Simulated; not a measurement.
A calculation on GeS2 (I-42d, No. 122, 6 atoms in the cell; start mp-7582) returned lattice constant a 5.687 Å, lattice parameter c 8.998 Å, equilibrium volume per atom 24.25 Å³/atom.

Task: Which level of theory produced these numbers?
A) r²SCAN-D4
B) PBE-D3(BJ)
C) LDA
D) r²SCAN

Result: D, r²SCAN

The others give: r²SCAN-D4 5.574 Å, 9.073 Å, 23.49 Å³/atom; LDA 5.371 Å, 9.158 Å, 22.01 Å³/atom; PBE-D3(BJ) 5.457 Å, 9.282 Å, 23.03 Å³/atom.

Unless a cell is named, each level is at its own relaxed cell (LDA 22.01, PBE-D3(BJ) 23.03, r²SCAN 24.25, r²SCAN-D4 23.49 Å³/atom).

Caveats: the relaxation could not lower the start's symmetry, so the cell can be a saddle point above a distorted one (r²SCAN-D4, LDA, PBE-D3(BJ), r²SCAN). The program's density-functional and Hartree–Fock values are scalar-relativistic unless marked +SOC, with PAW data made under PBE.

A start named mp-… is a Materials Project structure, which need not be a measured phase.
